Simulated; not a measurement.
The reference is TiB2 (space group P6/mmm, No. 191; a = 3.017 Å, c = 3.185 Å). Axes: x lies along a and z along c of the hexagonal cell.

All numbers come from PBEsol (plane waves to 420 eV, PAW, spin-orbit coupling left out).

One change was made to it. Results:

```csv
quantity,base,after
energy relative to the base (free energy F),0 meV/atom,+11 meV/atom
largest internal atomic displacement,–,0.003 Å
volume per atom,8.37 Å³,8.49 Å³
space group,P6/mmm (No. 191),P-1 (No. 2)
```

**Question.** Which of these changes matches the shifts?
A) strain tensor (xx, yy, zz, yz, xz, xy) = (+2.08, −2.21, −1.47, +0.24, −1.03, −0.05) %
B) strain tensor (xx, yy, zz, yz, xz, xy) = (+2.60, −0.24, −0.92, −0.17, −0.07, −0.09) %
C) uniaxial strain ε_xx = +3.68 %

**Answer.** B, strain tensor (xx, yy, zz, yz, xz, xy) = (+2.60, −0.24, −0.92, −0.17, −0.07, −0.09) %. For comparison, the energy relative to the base in the other runs: strain tensor (xx, yy, zz, yz, xz, xy) = (+2.08, −2.21, −1.47, +0.24, −1.03, −0.05) % gives +21 meV/atom; uniaxial strain ε_xx = +3.68 % gives +22 meV/atom.

For a metal this mesh is rough: anisotropic stresses are uncertain by several tenths of a GPa, and small strain energies follow. Relaxations keep the symmetry of their start, so a distortion to a lower symmetry or another phase is not found. Run without spin polarisation: TiB2.

The program is a quantum-chemistry and plane-wave code.
